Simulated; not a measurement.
Subject: the formation energy of Ni_Al in Al (fcc, Fm-3m). Reaction: 63 Al (fcc) + Ni (fcc) → cell A.

Cell A: a supercell of 64 sites of Al (fcc, Fm-3m) with Ni on an Al site (12 Al at 2.79 Å); spin state with PBE: no moments, k-point mesh 4×4×4.
```xyz
64
Lattice="11.4285 0.0000 0.0000 5.7142 9.8973 0.0000 5.7142 3.2991 9.3313" Properties=species:S:1:pos:R:3 pbc="T T T"
Al     0.0000     0.0000     0.0000
Al     1.4319     0.8267     2.3383
Al     2.8571     1.6496     4.6656
Al     4.2823     2.4724     6.9930
Al     1.4319     2.4801     0.0000
Al     2.8503     3.3099     2.3404
Al    15.7014     4.1312     4.6636
Al     5.7142     4.9525     6.9930
Al     2.8571     4.9487     0.0000
Al     4.2729     5.7739     2.3404
Al     5.7142     6.5982     4.6656
Al     7.1555     7.4225     6.9908
Al     4.2823     7.4172     0.0000
Al     5.7142     8.2439     2.3383
Al    18.5840     9.0652     4.6677
Al     8.5781     9.8865     6.9908
Al     2.8638     0.0000     0.0000
Al     4.2916     0.8135     2.3404
Al    11.4285    11.5322     4.6636
Al     7.1461     2.4724     6.9930
Al     4.2916     2.4778    -0.0132
Al     5.7142     3.2991     2.3328
Al     7.1555     4.1312     4.6636
Al     8.5637     4.9442     7.0047
Al     5.7142     4.9418    -0.0132
Al     7.1555     5.7739     2.3404
Al     8.6381     6.5982     4.6656
Al    10.0333     7.4037     6.9440
Al     7.1461     7.4172     0.0000
Al     8.5637     8.2522     2.3266
Al    10.0333     9.0148     4.6656
Al    11.4285     9.9062     7.0047
Al     5.7142     0.0000     0.0000
Al     7.1368     0.8135     2.3404
Al     8.5713     1.6496     4.6656
Al    10.0058     2.4856     6.9908
Al     7.1368     2.4778    -0.0132
Al     8.5781     3.3099     2.3404
Al    10.0333     4.1817     4.6656
Al    11.4285     4.9872     6.9440
Al     8.5713     4.9487     0.0000
Al    10.0333     5.7927     2.3873
Ni    11.4285     6.5982     4.6656
Al    12.8236     7.4037     6.9440
Al    10.0058     7.4196     0.0132
Al    11.4285     8.2092     2.3873
Al    12.8236     9.0148     4.6656
Al    14.2788     9.8865     6.9908
Al     8.5647     0.0000     0.0000
Al    15.7108    10.7240     2.3383
Al    17.1427    11.5616     4.6677
Al    12.8511     2.4856     6.9908
Al     9.9966     2.4801     0.0000
Al    11.4285     3.2903     2.3266
Al    12.8236     4.1817     4.6656
Al    14.2932     4.9442     7.0047
Al    11.4285     4.9555     0.0132
Al    12.8236     5.7927     2.3873
Al    14.2188     6.5982     4.6656
Al    15.7014     7.4225     6.9908
Al    12.8511     7.4196     0.0132
Al    14.2932     8.2522     2.3266
Al    15.7014     9.0652     4.6677
Al    17.1427     9.8973     6.9985
```

Reference: Al (fcc, Fm-3m), 64 atoms in the cell, the relaxed perfect crystal repeated, atoms not moved again, k-point mesh 4×4×4 on the run's own vectors.

Reference: Ni (fcc, Fm-3m), 1 atom in the cell; spin state with PBE: net moment 0.6 μB a cell, k-point mesh 30×30×30 on the run's own vectors. Conventional cell: a = b = c = 3.5212 Å, α = β = γ = 90.00°.

All numbers come from an electronic-structure code, plane waves with PAW, its PAW set soft_1, cutoff 420 eV. The structures are at rest with PBE, within the held lattices. Neutral cells; Fermi-Dirac smearing of at most 0.10 eV in the solids, energies taken to zero width. Larger cells are relaxed from a start prepared with the learned potential CHGNet, on a coarser mesh till forces fall under 0.03 eV/Å, which some starts already meet. A dispersion term (D3(BJ), or D4 for r2SCAN) was computed beside these levels and is taken off wherever the name lacks it. Space groups of crystals are read within 0.01 Å. No zero-point or thermal terms. Cells are local rest points, mostly with their start's symmetry. Spin states are those reached from the starting moments, not proven ground states. No correction for cell size. Mesh and cell size may move defect energies by 0.1 eV or more. Cell A has symmetry Fm-3m within 0.02 Å and got no random move, so less symmetric positions, which may lie lower, weren't tried.

Problem. What value does PBE give?

Solution. -0.73 eV, for 63 Al (fcc) + Ni (fcc) → cell A.
